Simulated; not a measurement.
Band offset of BeTe/ZnS (111) on Si by the potential line-up, from a (111) superlattice of 15 double layers of BeTe and 3 of ZnS (both in the zinc blende type), in-plane lattice that of Si; the cell holds Be15Te15Zn3S3. Offsets are the edge of ZnS less that of BeTe.

Levels used, each named beside its values: PBE (plane waves to 420 eV, PAW); HSE06 (plane waves to 420 eV, PAW). Geometries and values that name no level are of the first. Spin–orbit coupling is left out; with elements this heavy it can move edges by tenths of an eV. Its k-point mesh 9×9×1, Fermi–Dirac width 0.01 eV. HSE06 ran on meshes of its own (6×6×2); its edges and gaps are taken over the mesh and over extra points off it, mostly where PBE has its edges.

| quantity (eV) | BeTe | ZnS |
|---|---|---|
| valence edge over the bulk's mean potential (HSE06) | 1.049 | 1.424 |
| conduction edge over the same (HSE06) | 3.377 | 4.591 |

In the superlattice the mean electrostatic potential energy in ZnS lies -1.967 eV against that in BeTe (PBE).

Work out the offsets and the type of alignment.

Valence: 1.424 − (1.049) + (-1.967) = -1.592 eV. Conduction: 4.591 − (3.377) + (-1.967) = -0.753 eV. The junction is type II (staggered).
